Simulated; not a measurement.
The starting structures come from a database of crystals and need not be the phases stable at ambient conditions.

```xyz
8
Lattice="0.0000 -2.8255 0.0000 -5.3254 0.0000 0.0000 1.9595 0.0000 -5.1699" Properties=species:S:1:pos:R:3 pbc="T T T"
Na    -1.6829     0.0000    -2.5850
Ni     0.0000     0.0000     0.0000
O     -3.4197     0.0000    -1.0194
O      0.0539     0.0000    -4.1506
Na     0.9797    -1.4127    -2.5850
Ni    -2.6627    -1.4127     0.0000
O     -0.7571    -1.4127    -1.0194
O     -2.6088    -1.4127    -4.1506
```

Space group of this cell: C2/m. The cell is taken as given; by PBEsol+U its mean pressure is 2.9 GPa.

Signs of the converged moments (0: under 0.4 μB), in the order of the atoms: 0 + 0 0 0 − 0 0.

Imposed collinear antiferromagnetic (compensated) reference state. Couplings at constrained moments on a 8×6×6 mesh, U_eff Ni 6.20 eV. Fermi-Dirac width 0.05 eV. Tables hold the largest couplings alone.

The couplings belong to E = −Σ(i≠j) J_ij e_i·e_j (unit vectors, each pair twice).

### Question
State the site moments and the largest exchange couplings according to the program with PBEsol+U.

### Answer
Moments (μB, in spheres of 0.41 times each site's shortest bond): Ni2 1.04, Ni6 -1.04.

| site | partner | distance (Å) | neighbours | J (meV) |
|---|---|---|---|---|
| Ni2 | Ni2 | 2.83 | 2 | 1.65 |
| Ni6 | Ni6 | 2.83 | 2 | 1.65 |
| Ni2 | Ni6 | 3.01 | 4 | -0.34 |
| Ni2 | Ni2 | 5.33 | 2 | -0.07 |
| Ni6 | Ni6 | 5.33 | 2 | -0.07 |
| Ni2 | Ni2 | 5.65 | 2 | -0.10 |
| Ni6 | Ni6 | 5.65 | 2 | -0.10 |
| Ni2 | Ni2 | 6.03 | 4 | 0.41 |
| Ni6 | Ni6 | 6.03 | 4 | 0.41 |
| Ni2 | Ni2 | 6.21 | 4 | 0.11 |
| Ni6 | Ni6 | 6.21 | 4 | 0.11 |

### Question
What do the couplings say of this order and of its ordering temperature?

### Answer
The imposed order is stable against small rotations, though it was not shown to be the lowest; its couplings give 34 K (Tyablikov) and 50 K (mean field) for classical moments.
